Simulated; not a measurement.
Start of a relaxation of (AlSb)7/(InAs)7 zinc blende (110) superlattice on InP:

```
CELL_PARAMETERS angstrom
      4.21475     0.00000     0.00000
      0.00000     5.95575     0.00000
      0.00000     0.00000    31.60709
ATOMIC_POSITIONS crystal
  Al 0.00000 0.00000 0.00000
  Sb 0.50000 0.25000 0.00000
  Al 0.50000 0.50000 0.07181
  Sb 0.00000 0.75000 0.07181
  Al 0.00000 0.00000 0.14362
  Sb 0.50000 0.25000 0.14362
  Al 0.50000 0.50000 0.21543
  Sb 0.00000 0.75000 0.21543
  Al 0.00000 0.00000 0.28724
  Sb 0.50000 0.25000 0.28724
  Al 0.50000 0.50000 0.35904
  Sb 0.00000 0.75000 0.35904
  Al 0.00000 0.00000 0.43085
  Sb 0.50000 0.25000 0.43085
  In 0.50000 0.50000 0.50228
  As 0.00000 0.75000 0.50228
  In 0.00000 0.00000 0.57333
  As 0.50000 0.25000 0.57333
  In 0.50000 0.50000 0.64438
  As 0.00000 0.75000 0.64438
  In 0.00000 0.00000 0.71543
  As 0.50000 0.25000 0.71543
  In 0.50000 0.50000 0.78648
  As 0.00000 0.75000 0.78648
  In 0.00000 0.00000 0.85752
  As 0.50000 0.25000 0.85752
  In 0.50000 0.50000 0.92857
  As 0.00000 0.75000 0.92857
```

Method: PBE (plane waves to 420 eV, PAW). Spin–orbit coupling is left out. Its k-point mesh 7×5×1, Fermi–Dirac width 0.01 eV.

Held fixed: cell quantities a, b, angles; free forces relaxed under 0.02 eV/Å.

**Question.** What does it relax into, and how much energy is released?

**Answer.** The energy falls by 0.678 eV, and the end has space group Pmm2, which the start had and the run cannot lower.

```
CELL_PARAMETERS angstrom
      4.21475     0.00000     0.00000
      0.00000     5.95575     0.00000
      0.00000     0.00000    31.58860
ATOMIC_POSITIONS crystal
  Al 0.00000 0.97552 0.99795
  Sb 0.50000 0.23702 0.00147
  Al 0.50000 0.47645 0.07264
  Sb 0.00000 0.73998 0.07070
  Al 0.00000 0.97491 0.14307
  Sb 0.50000 0.23822 0.14398
  Al 0.50000 0.47616 0.21543
  Sb 0.00000 0.73963 0.21543
  Al 0.00000 0.97491 0.28778
  Sb 0.50000 0.23822 0.28688
  Al 0.50000 0.47645 0.35821
  Sb 0.00000 0.73998 0.36016
  Al 0.00000 0.97552 0.43291
  Sb 0.50000 0.23702 0.42938
  In 0.50000 0.50951 0.50256
  As 0.00000 0.77239 0.50099
  In 0.00000 0.01295 0.57236
  As 0.50000 0.27413 0.57368
  In 0.50000 0.51322 0.64461
  As 0.00000 0.77502 0.64388
  In 0.00000 0.01185 0.71543
  As 0.50000 0.27370 0.71543
  In 0.50000 0.51322 0.78625
  As 0.00000 0.77502 0.78697
  In 0.00000 0.01295 0.85850
  As 0.50000 0.27413 0.85717
  In 0.50000 0.50951 0.92829
  As 0.00000 0.77239 0.92987
```
